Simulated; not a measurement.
## What Mo interstitial (started 2.07 Å from the nearest host atom) does to MoS2

The parent structure is a 21-atom supercell of MoS$_{2}$ in the 3R-MoS2 type structure (space group R3m, No. 160; a = 3.116 Å, c = 17.356 Å (hexagonal axes); layered, stacked along the Cartesian z axis) at its relaxed geometry.

Modification: a neutral Mo interstitial (started 2.07 Å from the nearest host atom), started off any symmetric site, atoms relaxed at fixed cell.

Level of theory: PBEsol-D3(BJ) (PAW, no SOC). k-mesh 4×4×4 (Γ-centred); smearing 0.01 eV (Fermi–Dirac).

```tsv
quantity	base	changed	shift
pressure	0.0 GPa	4.6 GPa	+4.6 GPa
gap of the supercell (on this k-mesh)	0.59 eV	zero	–
total moment of the cell	–	0.0 μB	–
largest displacement of a host atom from its site in the perfect cell	–	0.10 Å	–
final site of the added atom	–	6 S at 2.27–2.36 Å (octahedral)	–
```

Other magnetic orders, which the real material may have, were not ruled out. In so small a cell the defect repeats every few ångströms: this is an ordered compound, not a dilute defect. A case with no gap was solved on a k-mesh chosen for an insulator, which is coarse for it. The cell started without symmetry (P1), and the added atom relaxed onto a threefold axis (space group R3). Starting moments died away, wholly or in part, for Mo interstitial (started 2.07 Å from the nearest host atom); another magnetic solution may exist. The defect cell is spin-polarised and ends with 0.0 μB.
